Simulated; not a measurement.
## HgTe: energy against volume

HgTe (zinc blende, F-43m, 36.771 Å³/atom at rest, cube axes along x, y and z) under an equal strain ε along all three axes. PBE in a plane-wave DFT program (PAW, default set, scalar-relativistic without spin-orbit coupling), 420 eV, 12×12×12 Γ-centred mesh, Fermi-Dirac smearing 0.05 eV; ions are relaxed within the symmetry of each cell.

Here V stands for volume and E for E less E0.

| volume (Å³/atom) | E less E0 (meV/atom) | pressure (GPa) |
|---|---|---|
| 34.608 | 15.38 | 2.43 |
| 35.141 | 8.47 | 1.74 |
| 35.679 | 3.69 | 1.12 |
| 36.222 | 0.90 | 0.53 |
| 36.771 | 0.00 | 0.00 |
| 37.325 | 0.87 | -0.49 |
| 37.885 | 3.40 | -0.94 |
| 38.450 | 7.48 | -1.36 |
| 39.021 | 13.02 | -1.74 |
| 40.180 | ? | ? |

The 9 complete rows are fitted with the third-order Birch-Murnaghan form, a cubic in V^(-2/3), E against V. With u = V^(-2/3) - 0.0905, the rows have u = 0.0036634, 0.0027089, 0.0017695, 0.0008451, -0.0000664, -0.0009635, -0.0018480, -0.0027186, -0.0035771. Least squares gives E = 0.009 + 141.8·u + 1081459·u² + 6929745·u³. Residuals (row less fit): -0.003, 0.003, 0.006, -0.005, -0.004, 0.000, 0.003, 0.003, -0.003; standard error 0.005 (degrees of freedom: 5). Its minimum lies at u = -0.0000656, so V0 = (0.0904344)^(-3/2) = 36.77. There d²E/du² = 2160000 and d³E/du³ = 4.158e7, so B0 = (4/9) × 36.77^(-7/3) × 2160000 × 0.160218 = 34.2 GPa (the last factor turns the table's units into GPa).

**Question.** What does the fit predict for E at V = 40.180, and how far is the calculated value from it?

**Answer.** u = -0.0052567, so E = 0.009 + 141.8 × (-0.0052567) + 1081459 × (-0.0052567)² + 6929745 × (-0.0052567)³ = 28.141 meV/atom. The calculation gives 28.11 meV/atom, 0.031 meV/atom below the prediction (0.1 % of the range of E in the table). The row lies outside the fitted rows, so this is an extrapolation. The fitted rows scatter only by rounding.

This level leaves no gap over 0.05 eV at strain -2.00, -1.50, -1.00, -0.50, 0.00, 0.50, 1.00, 1.50, 2.00, 3.00 %, where the mesh may be coarse. Other structures, which can take over under pressure, weren't tried. Rows are the converged runs of the series near zero and its far end; series whose fitted rows scatter by over a few per cent of the range, as at a crossing or softening among them, aren't shown in this form.
